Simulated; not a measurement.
zinc blende GaN, (110) cell, strained to BP (GaN held in this type, which need not be the stable form; held in plane at the lattice of BP): strain 0.00 and 0.00 % in plane, 0.00 % along the normal after relaxing.

```
CELL_PARAMETERS angstrom
      3.21619     0.00000     0.00000
      0.00000     4.54849     0.00000
      0.00000     0.00000     3.21619
ATOMIC_POSITIONS crystal
  Ga 0.00000 0.00000 0.00000
  N  0.50000 0.25000 0.00000
  Ga 0.50000 0.50000 0.50000
  N  0.00000 0.75000 0.50000
```

Values marked by level come from PBE (plane waves to 420 eV, PAW); r2SCAN (plane waves to 500 eV, PAW); PBE with spin-orbit coupling (plane waves to 420 eV, PAW); HSE06 (plane waves to 420 eV, PAW). Geometries and values that name no level are of the first. Values not marked SOC have no spin–orbit coupling; PBE gaps are too small against experiment. Its k-point mesh 10×7×10, Fermi–Dirac width 0.01 eV. HSE06 ran on meshes of its own (6×5×6); its edges and gaps are taken over the mesh and over extra points off it, mostly where PBE has its edges.

All levels ran on one geometry.

```json
[
 {"level": "PBE", "mesh": "10×7×10", "gap (eV)": "1.54", "valence edge over the mean potential (eV)": "4.10", "conduction edge (eV)": "5.65"},
 {"level": "r2SCAN", "mesh": "10×7×10", "gap (eV)": "1.94", "valence edge over the mean potential (eV)": "3.83", "conduction edge (eV)": "5.77"},
 {"level": "HSE06", "mesh": "6×5×6", "gap (eV)": "2.75", "valence edge over the mean potential (eV)": "3.29", "conduction edge (eV)": "6.04"},
 {"level": "PBE+SOC", "mesh": "10×7×10", "gap (eV)": "1.54", "valence edge over the mean potential (eV)": "4.11", "conduction edge (eV)": "5.65"}
]
```
